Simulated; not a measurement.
TiAl, response to strain

The reference is TiAl (space group P4/mmm, No. 123; a = 2.796 Å, c = 4.038 Å; relaxed with 0.1 eV smearing). Axes: x, y, z lie along a, b, c of the conventional cell.

Strains are applied to the cell and any free atomic positions relax.

The values are results of DFT with PBEsol, PAW potentials and a 420 eV plane-wave cutoff, without spin-orbit coupling, not measurements.

Candidates:
(a) uniaxial strain ε_zz = −1.50 %
(b) uniaxial strain ε_zz = +0.50 %
(c) uniaxial strain ε_zz = +3.00 %
(d) uniaxial strain ε_zz = +2.00 %
(e) uniaxial strain ε_zz = +1.00 %

Notes on the quantities. energy relative to the base: free energy F.

Question: Order them by energy relative to the base, highest first.

Answer: (c) uniaxial strain ε_zz = +3.00 % (+7.6 meV/atom), (d) uniaxial strain ε_zz = +2.00 % (+3.4 meV/atom), (a) uniaxial strain ε_zz = −1.50 % (+2.0 meV/atom), (e) uniaxial strain ε_zz = +1.00 % (+0.9 meV/atom), (b) uniaxial strain ε_zz = +0.50 % (+0.2 meV/atom)

Stability against distortions was not tested. All final runs are without spin polarisation.
